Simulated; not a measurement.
Structures of equal composition on the (111) surface of silicon: Ge on one of 1 atoms of the third shell, no caps; Ge on all surface atoms, no caps; Ge on all atoms bonded under the surface atoms, no caps. The slabs share one bottom face, and each structure is named by its start. These are constructed structures in small cells; real faces may alloy, dewet or reconstruct in larger ones, and not all known structures of the face are among them. Slabs of about 12 Å, Fermi-Dirac smearing of 0.025 eV. Bottom of the slabs: built like the top, H on every dangling bond, free. Relaxed from the named starts with such symmetry as they have, on meshes of like density; energies extrapolated to zero smearing; spin only where a row says so; no spin-orbit coupling, no U. Brackets mark spin-polarised runs, whose order is one that fits the cell.

Level of theory: PBE (plane waves to 420 eV, PAW).

### Question
Put the candidates in order of energy per 1x1 cell, lowest first, for PBE.

### Answer
Ge on all surface atoms, no caps (0.000 eV [spin, 0.9 μB a cell], gap 0.03 eV on the mesh), Ge on one of 1 atoms of the third shell, no caps (0.165 eV [spin, 1.0 μB a cell], gap 0.22 eV on the mesh), Ge on all atoms bonded under the surface atoms, no caps (0.208 eV [spin, 1.0 μB a cell], gap 0.23 eV on the mesh)
